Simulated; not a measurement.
## Nb: response to strain

Consider Nb in the bcc (W type) structure (space group Im-3m, No. 229; a = 3.311 Å; relaxed with 0.1 eV smearing). Axes: x, y, z lie along the cube axes.

Strains are applied to the cell and any free atomic positions relax; under biaxial strain the out-of-plane vector relaxes too.

All numbers come from PBE (plane waves to 420 eV, PAW, without spin-orbit coupling).

Candidates:
(a) biaxial strain −2.56 %, plane normal [111], relaxed out of plane
(b) isotropic strain +5.56 %
(c) biaxial strain +3.74 %, plane normal [001], relaxed out of plane
(d) isotropic strain −5.10 %

Notes on the quantities. energy relative to the base: free energy F.

Problem. Order them by energy relative to the base, highest first.

Solution. (d) isotropic strain −5.10 % (+0.257 eV/atom), (b) isotropic strain +5.56 % (+0.229 eV/atom), (c) biaxial strain +3.74 %, plane normal [001], relaxed out of plane (+31 meV/atom), (a) biaxial strain −2.56 %, plane normal [111], relaxed out of plane (+7.4 meV/atom)

No phonon test of stability was made. All final runs are without spin polarisation.

The program is a code for electronic structure.
